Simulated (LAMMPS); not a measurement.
Symmetric tilt boundaries about [1-10] in Si (diamond structure) at 0 K, each the lowest of many starting structures.

Method: classical force field (static), pair style meam/spline, file Si_1.meam.spline, run in LAMMPS.

```json
[
 {"rotation (°)": "50.5", "energy": "0.747 J/m²", "Σ": "11", "excess volume": "-0.39 Å", "plane": "(113)"},
 {"rotation (°)": "70.5", "energy": "0.790 J/m²", "Σ": "3", "excess volume": "-0.01 Å", "plane": "(112)"},
 {"rotation (°)": "130", "energy": "0.429 J/m²", "Σ": "11", "excess volume": "-0.31 Å", "plane": "(332)"},
 {"rotation (°)": "141", "energy": "0.381 J/m²", "Σ": "9", "excess volume": "-0.05 Å", "plane": "(221)"}
]
```

Caution (rows 70.5; 130): the lowest energy was reached by under three starts, so a lower structure may have been missed.
